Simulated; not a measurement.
Seebeck coefficient (μV/K, mean over directions) of p-type PtS2 (P-3m1) against carrier density, the program with r2SCAN+D4 with spin-orbit coupling, rigid bands. Computed gap 0.93 eV; densities at which minority carriers matter at this gap, or further valleys turn the trend, are left out. Conductivity mass 0.81 mₑ (harmonic mean over directions), N_v = 1.4e20 cm⁻³ at 300 K.

```
hole density  300 K  500 K
------------  -----  -----
1e17 cm⁻³       ___    902
1e18 cm⁻³       639    ___
3e18 cm⁻³       544    609
1e19 cm⁻³       441    506
3e19 cm⁻³       348    412
1e20 cm⁻³       249    310
3e20 cm⁻³       164    219
1e21 cm⁻³       ___    130
```

Problem. What belongs in the gaps?

Solution. 
- 1e17 cm⁻³, 300 K: 837
- 1e18 cm⁻³, 500 K: 704
- 1e21 cm⁻³, 300 K: 83

Rigid bands with a gap fixed in temperature, one relaxation time for all states, no polarons or phonon drag, and whether or not such doping can be reached. Geometry: cell and atoms relaxed with r2SCAN+D4.

Computed structure with no diffraction record at hand here (it may be known, metastable or hypothetical): PtS2 (P-3m1).
